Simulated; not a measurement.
Pressure series in FeNi

The parent structure is FeNi (space group P4/mmm, No. 123; ferromagnetic).

```xyz
2
Lattice="2.4674 0.0000 0.0000 0.0000 2.4674 0.0000 0.0000 0.0000 3.5340" Properties=species:S:1:pos:R:3 pbc="T T T"
Fe     0.0000     0.0000     0.0000
Ni     1.2337     1.2337     1.7670
```

Cell and atoms are relaxed at each pressure.

Method: PBEsol, PAW, cutoff 420 eV, no SOC.

| pressure (GPa) | volume per atom (Å³/atom) |
|---|---|
| -1 | 10.811 |
| 0 | 10.758 |
| 0.3 | 10.743 |
| 0.7 | 10.722 |
| 1.5 | 10.682 |
| 3 | ? |
| 5 | 10.515 |
| 7.5 | 10.405 |
| 10 | 10.301 |

Task: Fit the third-order Birch–Murnaghan form P(V) = (3B₀/2)[(V₀/V)^(7/3) − (V₀/V)^(5/3)]·[1 + (3/4)(B₀′ − 4)((V₀/V)^(2/3) − 1)] (squares taken in P) to the rows shown and predict the withheld row.

Result: Least squares on the printed values gives V₀ = 10.758 Å³/atom, B₀ = 207 GPa, B₀′ = 5.0; this predicts 10.609 Å³/atom, and the run gives 10.609 Å³/atom, in agreement.

The magnetic state is the one reached from the starting moments; the real material's order can differ, and small cells can't hold many antiferromagnetic ones. Load acts through the strain it causes; cell and atoms are relaxed under it. Stability against distortions was not tested. Competing high-pressure phases were not computed.
